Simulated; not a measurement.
A computed series for Se: response to strain

Base system: Se (space group P3_121, No. 152; a = 4.529 Å, c = 5.042 Å; made of chains). Axes: x lies along a and z along c of the hexagonal cell.

Strains are applied to the cell and any free atomic positions relax; under biaxial strain the out-of-plane vector relaxes too.

Computed with an electronic-structure code, PBE, PAW, cutoff 420 eV, no spin-orbit coupling, earlier PAW set.

Candidates:
(a) isotropic strain +0.66 %
(b) isotropic strain +4.46 %
(c) biaxial strain +3.29 %, plane normal [001], relaxed out of plane
(d) strain tensor (xx, yy, zz, yz, xz, xy) = (+1.09, +0.21, −0.48, +0.12, +0.58, −1.20) %
(e) biaxial strain +0.86 %, plane normal [001], relaxed out of plane

Base values:

The band gap is 1.04 eV.

Task: Order them by band gap, highest first.

Result: (d) strain tensor (xx, yy, zz, yz, xz, xy) = (+1.09, +0.21, −0.48, +0.12, +0.58, −1.20) % (1.25 eV), (c) biaxial strain +3.29 %, plane normal [001], relaxed out of plane (1.21 eV), (e) biaxial strain +0.86 %, plane normal [001], relaxed out of plane (1.08 eV), (a) isotropic strain +0.66 % (1.01 eV), (b) isotropic strain +4.46 % (0.79 eV)

Semilocal Kohn–Sham gaps tend to fall short of experiment. No phonon test of stability was made. No dispersion term is included, though the crystal is made of layers, chains or molecules, so its spacings can come out too wide.
